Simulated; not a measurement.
Surface energy of the (30-32) surface of hcp Re in its 1x1 cell, outermost plane spacing 0.75 Å in the ideal cut, worked from total energies, which count from the potentials' own zero.

These are LDA, at the PBE geometry (plane waves to 420 eV, PAW) values and carry that method's errors.

Set-up: 28 atoms, 9.8 Å thick at the start (thin: gaps and levels are the slab's own); mesh 13x3x1; 0.1 eV smearing; dipole correction on; single point; on the structure that PBE left under its start's symmetry; no spin, no spin-orbit, no U.

```csv
quantity,value
"slab, Re28",-296994.6363 eV
"bulk cell, Re2, on the slab's in-plane mesh",-21215.2389 eV
area of one face,39.629 Å²
```

Problem. What surface energy follows, as the mean over the slab's two faces?

Solution. the slab holds N = 14 bulk cells, so E(slab) − N·E(bulk) = 18.708 eV. Divided by 2A = 79.26 Å² this is 236.0 meV/Å², and with 1 eV/Å² = 16.02 J/m², γ = 3.78 J/m².
